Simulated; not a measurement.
Start of a relaxation of (Zr,W)N alloy cell WZr3N4 (rock salt start), prepared with a machine-learned potential:

```
CELL_PARAMETERS angstrom
      0.00005     4.55065     4.55057
      4.55062     0.00000     4.55062
      4.55057     4.55065     0.00005
ATOMIC_POSITIONS crystal
  W  0.00000 0.00000 0.00000
  Zr 0.00000 0.00000 0.50000
  Zr 0.00000 0.50000 0.00000
  Zr 0.00000 0.50000 0.50000
  Zr 0.50000 0.00000 0.00000
  W  0.50000 0.00000 0.50000
  Zr 0.50000 0.50000 0.00000
  Zr 0.50000 0.50000 0.50000
  N  0.25381 0.24619 0.25381
  N  0.25000 0.24004 0.75000
  N  0.24619 0.75381 0.24619
  N  0.25000 0.75996 0.75000
  N  0.75000 0.24004 0.25000
  N  0.75381 0.24619 0.75381
  N  0.75000 0.75996 0.25000
  N  0.74619 0.75381 0.74619
```

All values below come from PBE (plane waves to 420 eV, PAW). Spin–orbit coupling is left out. Its k-point mesh 5×5×5, Fermi–Dirac width 0.05 eV.

Held fixed: nothing of the cell; free forces relaxed under 0.03 eV/Å.

### Question
What does it relax into, and how much energy is released?

### Answer
The energy falls by 0.084 eV, and the end has space group Cmmm, which the start had and the run cannot lower.

```
CELL_PARAMETERS angstrom
     -0.02153     4.52257     4.52366
      4.50214     0.00000     4.50214
      4.52366     4.52257    -0.02153
ATOMIC_POSITIONS crystal
  W  0.00000 0.00000 0.00000
  Zr 0.00000 0.00000 0.50000
  Zr 0.00000 0.50000 0.00000
  Zr 0.00000 0.50000 0.50000
  Zr 0.50000 0.00000 0.00000
  W  0.50000 0.00000 0.50000
  Zr 0.50000 0.50000 0.00000
  Zr 0.50000 0.50000 0.50000
  N  0.25091 0.24909 0.25091
  N  0.25000 0.24403 0.75000
  N  0.24909 0.75091 0.24909
  N  0.25000 0.75597 0.75000
  N  0.75000 0.24403 0.25000
  N  0.75091 0.24909 0.75091
  N  0.75000 0.75597 0.25000
  N  0.74909 0.75091 0.74909
```
